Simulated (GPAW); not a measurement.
GPAW run on Nb (Im-3m, 1 atom in the cell): self-consistent single point.

Level of theory: PBE, GPAW PAW datasets PBE (gpaw-data 1.0.1) (plane waves; GPAW 25.7.0).

```yaml
crystal:
  lattice:
    - [-1.67076, 1.67076, 1.67076]
    - [1.67076, -1.67076, 1.67076]
    - [1.67076, 1.67076, -1.67076]
  atoms:
    - { symbol: Nb, position: [0.00000, 0.00000, 0.00000] }
```

Reference input (self-consistent single point, DFT PBE, plane waves, GPAW PAW datasets PBE (gpaw-data 1.0.1)): mode = pw; ecut = 600 eV; xc = PBE; kpts = 9 9 9; mesh shift (steps) = 0 0 0; occupations.name = fermi-dirac; occupations.width = 0.05 eV; nbands = -5; convergence.density = 1e-05 e/electron; convergence.energy = 1e-05 eV/electron; symmetry.symmorphic = false; symmetry.tolerance = 0.0005. This run's input differs from it in these lines:

```diff
@@ -13,3 +13,3 @@
             xc='PBE',
-            kpts=(9, 9, 9),
+            kpts=(8, 8, 8),
             occupations={'name': 'fermi-dirac', 'width': 0.05},
```

Log, with long lists cut:

```
     iter     time        total  log10-change:
                         energy   eigst   dens
iter:   1 --:--:--   -10.927320
iter:   2 --:--:--   -10.833819   -1.32  -1.11
iter:   3 --:--:--   -10.365651   -0.62  -1.14
iter:   4 --:--:--   -10.355516   -2.40  -1.86
iter:   5 --:--:--   -10.375924   -1.32  -1.87
iter:   6 --:--:--   -10.318836   -2.38  -1.69
iter:   7 --:--:--   -10.312472   -2.60  -2.37
iter:   8 --:--:--   -10.312572   -3.92  -2.96
iter:   9 --:--:--   -10.312478c  -5.39  -3.24
iter:  10 --:--:--   -10.312530c  -5.52  -3.58
iter:  11 --:--:--   -10.312455c  -4.89  -3.29
iter:  12 --:--:--   -10.312455c  -6.41  -5.57c
iter:  13 --:--:--   -10.312455c  -8.13c -5.03c
Converged after 13 iterations.

Dipole moment: (0.000000, -0.000000, -0.000000) |e|*Ang

Energy contributions relative to reference atoms: (reference = -103906.147789)

Kinetic:         -3.460637
Potential:       -1.533943
External:        +0.000000
XC:              -5.277419
Entropy (-ST):   -0.016974
Local:           -0.031969
SIC:             +0.000000
--------------------------
Free energy:    -10.320942
Extrapolated:   -10.312455

Showing only first 2 kpts
 Kpt  Band  Eigenvalues  Occupancy
  0     4      5.32309    2.00000
  0     5     11.21079    0.00358
  0     6     11.21079    0.00358
  0     7     11.38036    0.00012

  1     4      5.88458    2.00000
  1     5     10.79249    1.77024
  1     6     10.79249    1.77024
  1     7     12.28678    0.00000

Fermi level: 10.89458

No gap
No difference between direct/indirect transitions
Energy (eV): -10.312455

Forces in eV/Ang:
  0 Nb   -0.00000    0.00000   -0.00000

Stress tensor:
     0.033069    -0.000000     0.000000
    -0.000000     0.033069     0.000000
     0.000000     0.000000     0.033069
Stress (GPa, Voigt): [ 5.2982  5.2982  5.2982  0.      0.     -0.    ]
```

The run converged in 13 iterations. GPAW prints stress with tension positive. Given as a plain triple, an even mesh in GPAW leaves out Γ, so this 8 × 8 × 8 mesh is also shifted by half a step along each axis, while the reference's 9 × 9 × 9 mesh contains Γ. The changes that follow come from the k-point sampling alone. Against the reference run the free energy rises by 38.9 meV/atom and the pressure goes from -5.52 to -5.30 GPa.

The starting cell comes from a database of computed structures (which also holds hypothetical and non-ambient phases and stackings), without a prior relaxation at this level. Its lattice was rescaled by a random factor within 2.5 % of one. Spin polarisation is off.
